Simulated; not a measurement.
A computed series for Li: alloy series

The reference is Li in the bcc (W type) structure (space group Im-3m, No. 229; a = 3.4775 Å).

The other end (x = 1) is K in the bcc (W type) structure (space group Im-3m, No. 229): 76.40 Å³/atom, gap zero.

K replaces a fraction x of Li; each row is one arrangement (x, atoms in the cell, starting space group or random), fully relaxed.

The values are results of r2SCAN, spin-orbit coupling left out, not measurements.

Notes on the quantities. mixing energy: to 0.01 eV only: unlike meshes or grids; deviation of the volume from the linear: Vegard-type) interpolation.

```tsv
case	mixing energy	deviation of the volume from the linear	shortest interatomic distance
base	–	–	301.2 pm
x(K) = 0.25, 4 atoms, R-3m	+0.18 eV/atom	-6.2 %	348.4 pm
x(K) = 0.25, 4 atoms, Cmmm	[?]	[?]	[?]
x(K) = 0.5, 4 atoms, Fd-3m	+0.15 eV/atom	-8.4 %	387.1 pm
x(K) = 0.75, 4 atoms, Immm	+0.09 eV/atom	-2.4 %	391.4 pm
```

Problem. Some entries are withheld; estimate them.

Solution. 
- x(K) = 0.25, 4 atoms, Cmmm, mixing energy: +0.10 eV/atom
- x(K) = 0.25, 4 atoms, Cmmm, deviation of the volume from the linear: -6.0 %
- x(K) = 0.25, 4 atoms, Cmmm, shortest interatomic distance: 300.2 pm

These are small ordered cells, not random alloys; other orderings at the same x differ. Stability against distortions was not tested. Under x(K) = 0.25, 4 atoms, Cmmm the cell changed shape so far that it is another structure.
